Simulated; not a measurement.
```
CELL_PARAMETERS angstrom
     27.00000     0.00000     0.00000
      0.00000    27.00000     0.00000
      0.00000     0.00000     3.12419
ATOMIC_POSITIONS crystal
  Mo 0.21594 0.43940 0.50000
  Mo 0.21594 0.56060 0.50000
  Mo 0.26691 0.38523 0.00000
  Mo 0.26510 0.50000 0.00000
  Mo 0.26691 0.61477 0.00000
  Mo 0.32679 0.32679 0.50000
  Mo 0.32547 0.44130 0.50000
  Mo 0.32547 0.55870 0.50000
  Mo 0.32679 0.67321 0.50000
  Mo 0.38523 0.26691 0.00000
  Mo 0.38274 0.38274 0.00000
  Mo 0.38346 0.50000 0.00000
  Mo 0.38274 0.61726 0.00000
  Mo 0.38523 0.73309 0.00000
  Mo 0.43940 0.21594 0.50000
  Mo 0.44130 0.32547 0.50000
  Mo 0.44166 0.44166 0.50000
  Mo 0.44166 0.55834 0.50000
  Mo 0.44130 0.67453 0.50000
  Mo 0.43940 0.78406 0.50000
  Mo 0.50000 0.26510 0.00000
  Mo 0.50000 0.38346 0.00000
  Mo 0.50000 0.50000 0.00000
  Mo 0.50000 0.61654 0.00000
  Mo 0.50000 0.73490 0.00000
  Mo 0.56060 0.21594 0.50000
  Mo 0.55870 0.32547 0.50000
  Mo 0.55834 0.44166 0.50000
  Mo 0.55834 0.55834 0.50000
  Mo 0.55870 0.67453 0.50000
  Mo 0.56060 0.78406 0.50000
  Mo 0.61477 0.26691 0.00000
  Mo 0.61726 0.38274 0.00000
  Mo 0.61654 0.50000 0.00000
  Mo 0.61726 0.61726 0.00000
  Mo 0.61477 0.73309 0.00000
  Mo 0.67321 0.32679 0.50000
  Mo 0.67453 0.44130 0.50000
  Mo 0.67453 0.55870 0.50000
  Mo 0.67321 0.67321 0.50000
  Mo 0.73309 0.38523 0.00000
  Mo 0.73490 0.50000 0.00000
  Mo 0.73309 0.61477 0.00000
  Mo 0.78406 0.43940 0.50000
  Mo 0.78406 0.56060 0.50000
```

Calculation: PBE (plane waves to 420 eV, PAW). Mesh 1×1×20. No spin polarisation, so a magnetic state wasn't tested. One-dimensional cell, images about 11 Å apart. A model structure. Only distortions within the start's symmetry and period were free. Values not marked SOC lack spin–orbit coupling. Buckling under compression is shut out by symmetry and the short period.

Question: Say what this body is, and give its properties.

Answer: Bare Mo wire along [100], 45 atoms a period. An idealised model, cut from the bulk lattice.
largest distance between nuclei across the axis: 15.68 Å
energy over the bulk Mo: +709 meV/atom
PBE gap: none (under 0.01 eV)
work function (PBE): 4.09 eV
axial stiffness dF/dε: 723 nN
